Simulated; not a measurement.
# Step by step: reaction energy

This concerns the reaction energy. Reaction: La (P6₃/mmc) + 1/16 O2 (gas) + 11/8 H2 (gas) → 1/8 La8H22O (Cm). A negative value means that the right-hand side lies lower.

La8H22O (Cm), 31 atoms in the cell, the relaxed perfect crystal repeated, atoms not moved again; this is a structure built by hand that this text hasn't matched to a measured one. Conventional cell: a = 7.881 Å, b = 7.927 Å, c = 11.245 Å, α = 90.00°, β = 90.25°, γ = 90.00°.

Setting: static, neutral cells (PAW) whose structures rest at the PBE level. The program runs with its PAW set soft_1. A dispersion term (D3(BJ), or D4 for r2SCAN) was computed beside these levels and is taken off wherever the name lacks it. Space groups of crystals are read within 0.01 Å. Spin-orbit coupling is left out.

Total energies of the cells in eV, at zero smearing width. They compare only within one column; the weights balance every element.

| cell | atoms | weight | PBE |
|---|---|---|---|
| La8H22O (Cm) | 31 | +2 | -50939.18380 |
| La (P6₃/mmc) | 4 | −4 | -25001.22015 |
| O2 (gas) | 2 | −1 | -1129.95062 |
| H2 (gas) | 2 | −22 | -31.74397 |

PBE: 2 × (-50939.18380) − 4 × (-25001.22015) − (-1129.95062) − 22 × (-31.74397) = -45.169 eV; dividing by 16 gives -2.82 eV.

What follows from the PBE value: Per mole of the reaction as written, -2.823 eV × 96.485 = -272.4 kJ.
